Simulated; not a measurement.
Structures of equal composition on the (111)A surface of zinc-blende InSb (In plane on top): 2x2 O adatom at H3; 2x2 O adatom at T4. The slabs share one bottom face, and each structure is named by its start. These are constructed structures in small cells; real faces may alloy, dewet or reconstruct in larger ones, and not all known structures of the face are among them. Slabs of about 16 Å with all that they carry, Fermi-Dirac smearing of 0.025 eV. Bottom of the slabs: H caps. Relaxed from the named starts with such symmetry as they have, on meshes of like density; energies extrapolated to zero smearing; no spin-orbit coupling, no U. Spin-polarised runs, if any, are marked in brackets, and their order is one that fits the cell; the others ran without spin.

Host crystal: zinc-blende InSb, a metal or without a clear band gap (PBE, scalar-relativistic without spin-orbit coupling).

The numbers are results of PBE (plane waves to 420 eV, PAW), not measurements.

Task: Order them by energy per 1x1 cell (lowest first) at the level PBE.

Result: 2x2 O adatom at T4 (0.000 eV (1 In–In, 2 In–O bonds formed; 2 In–Sb bonds broke) [spin start, no net moment], no gap over 0.04 eV on the mesh), 2x2 O adatom at H3 (0.115 eV (3 In–O bonds formed) [spin start, no net moment], no gap over 0.04 eV on the mesh)
